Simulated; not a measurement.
Take ZnS in the zinc blende structure (space group F-43m, No. 216; a = 5.357 Å) as the base. Axes: x, y, z lie along the cube axes.

Calculations: Kohn–Sham DFT with the PBEsol functional, run with PAW and 420 eV plane waves, no SOC, earlier PAW set.

Before the change:

| Item | Value |
|---|---|
| Band gap | 2.08 eV |
| Valence-band top at Γ | 0.00, 0.00, 0.00 eV |
| Pressure | -0.01 GPa |

The change: biaxial strain +0.54 %, plane normal [110], relaxed out of plane (Cartesian); in-plane vectors clamped, the third vector and the atoms free.

Estimate the effect on the band gap.

The band gap falls by 0.06 eV (2.08 eV → 2.02 eV).

How does this affect the valence-band top at Γ?

The valence-band top at Γ (three highest levels, from the VBM) goes from 0.00, 0.00, 0.00 eV to 0.00, -0.04, -0.05 eV.

Estimate the effect on the out-of-plane strain.

The out-of-plane strain comes out as -0.41 %.

Predict the new pressure.

The pressure (mean of the normal stresses, compression positive) falls by 0.52 GPa (-0.01 GPa → -0.53 GPa).

How does this affect the energy relative to the base?

The energy increases by 0.5 meV/atom.

A biaxial case was relaxed in a doubled cell and then solved in the primitive one. No phonon test of stability was made.
